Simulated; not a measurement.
## PBE against r2SCAN: VBiO4, uniaxial strain ε_zz = −4.31 %

Consider VBiO4 (space group I4_1/a, No. 88; a = 5.1663 Å, c = 11.7794 Å). Axes: x, y, z lie along a, b, c of the conventional cell.

(Cell as relaxed with PBE.)

Levels (PAW): PBE (420 eV, no spin-orbit coupling); r2SCAN (500 eV, scalar-relativistic without spin-orbit coupling).

Each level relaxes its own structure.

```tsv
base	PBE	r2SCAN
volume per atom	13.10 Å³	12.70 Å³
lattice parameter a	5.166 Å	5.121 Å
band gap	2.25 eV	2.46 eV
```

One thing is altered: the cell is compressed by 4.31 % along z with no lateral relaxation, atoms relaxed at fixed cell.

```csv
quantity,PBE,r2SCAN
energy relative to the base (free energy F),+14 meV/atom,+15 meV/atom
"pressure (mean of the normal stresses, compression positive)",56.9 kbar,64.2 kbar
largest internal atomic displacement,0.037 Å,0.039 Å
shortest interatomic distance,1.730 Å,1.718 Å
```

PBE's energy relative to the base lies 1.5 meV/atom below r2SCAN's; PBE's pressure lies 7.35 kbar below r2SCAN's; PBE's shortest interatomic distance lies 0.012 Å above r2SCAN's (0.7 %). Neither level is exact; r2SCAN is the comparison here, not a measurement.

With Bi present, leaving out spin-orbit coupling can change the band edges. No phonon test of stability was made. Starting moments died away, wholly or in part, for the base; another magnetic solution may exist. All final runs are without spin polarisation.
